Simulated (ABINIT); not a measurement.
Input and output of a relaxation of cell and atoms for Sb (R-3m, 2 atoms in the cell) (ABINIT).

Method: PBEsol, norm-conserving pseudopotentials (PseudoDojo nc-sr-04 PBEsol standard) (plane waves; ABINIT).

This input was run:

```
# Sb, PseudoDojo nc-sr-04 PBEsol standard
pp_dirpath "./"
pseudos "Sb.upf"
acell 8.5577950675 8.5577950675 8.5577950675
rprim
         0.8782265356   -0.4782448663   -0.0000000046
         0.8782265356    0.4782448663   -0.0000000046
         0.6177947002   -0.0000000000    0.7863394359
natom 2
ntypat 1
znucl 51
typat 1 1
xred
         0.2335000000    0.2335000000    0.2335000000
         0.7665000000    0.7665000000    0.7665000000
ecut 20
occopt 3
tsmear 0.00367493
nband 21
kptopt 1
ngkpt 3 3 3
nshiftk 1
shiftk 0 0 0
nstep 60
tolvrs 1.0e-12
ionmov 2
ntime 40
tolmxf 1.0e-04
optcell 2
dilatmx 1.08
ecutsm 0.5
prtwf 0
prtden 0
prtvol 1
enunit 1
```

Output, abridged:

```
  4.05385340848361E+01  4.41313652288500E-15  1.34261672414804E+01
  1.11552424203763E+02  1.92068583260152E-14  3.69456256217346E+01
 Reduced coordinates (xred)
  2.66541381164234E-01  2.66541381164240E-01  2.66541381164259E-01
  7.33458618835747E-01  7.33458618835772E-01  7.33458618835782E-01
 Scale of Primitive Cell (acell) [bohr]
  5.34120485531550E+01  5.34120485531550E+01  5.34120485531775E+01
 Real space primitive translations (rprimd) [bohr]
  5.08320651703829E+01 -7.44158720155196E-01  1.63827442437997E+01
  5.08320651703829E+01  7.44158720155196E-01  1.63827442437997E+01
  5.04268279478314E+01  0.00000000000000E+00  1.76063043756150E+01
 Unitary Cell Volume (ucvol) [Bohr^3]=  1.02448310368912E+02
 Angles (23,13,12)= [degrees]
  1.59658858365716E+00  1.59658858365761E+00  1.59658858352771E+00
 Lengths [Bohr]
  5.34120485531550E+01  5.34120485531550E+01  5.34120485531775E+01
 WARNING: ATOMIC COORDINATES WERE SYMMETRIZED
 DIFFERENCES:
   4.5519144009631418E-015  -1.2212453270876722E-015  -1.9928503292021560E-014
   1.4432899320127035E-014  -1.0769163338864018E-014  -2.0206059048177849E-014

---SELF-CONSISTENT-FIELD CONVERGENCE--------------------------------------------

 getcut: wavevector=  0.0000  0.0000  0.0000  ngfft=  40  40  40
         ecut(hartree)=     20.000   => boxcut(ratio)=   0.37205

--- !ERROR
src_file: m_kg.F90
src_line: 169
mpi_rank: 0
message: |
    Choice of acell, ngfft, and ecut
    ===> basis sphere extends BEYOND fft box !
    Recall that boxcut=Gcut(box)/Gcut(sphere)  must be > 1.
    Action: try larger ngfft or smaller ecut.
    Note that ecut=effcut/boxcut**2 and effcut=    2.768367
    This situation might happen when optimizing the cell parameters.
    Your starting geometry might be crazy.
    See https://wiki.abinit.org/doku.php?id=howto:troubleshooting#incorrect_initial_geometry .
...

 abinit_abort: decision taken to exit. Check above messages for more info
Abort(13) on node 0 (rank 0 in comm 0): application called MPI_Abort(MPI_COMM_WORLD, 13) - process 0

--- !ERROR
src_file: m_kg.F90
src_line: 169
mpi_rank: 0
message: |
    Choice of acell, ngfft, and ecut
    ===> basis sphere extends BEYOND fft box !
    Recall that boxcut=Gcut(box)/Gcut(sphere)  must be > 1.
    Action: try larger ngfft or smaller ecut.
    Note that ecut=effcut/boxcut**2 and effcut=    2.768367
    This situation might happen when optimizing the cell parameters.
    Your starting geometry might be crazy.
    See https://wiki.abinit.org/doku.php?id=howto:troubleshooting#incorrect_initial_geometry .
...
```

The program stopped with an error: the relaxation had driven the cell into a needle with angles of 1.6°, which the fixed FFT grid no longer suits. The starting geometry is reasonable. The cutoff of 20 Ha is far too low for this pseudopotential and gives a large spurious stress, so a smaller ecut, as the message suggests, is no cure. 

The starting cell has typed, rounded lattice constants, without a prior relaxation at this level. Its lattice was rescaled by up to half a per cent.

Cost on one core of a shared machine: roughly 90 s.
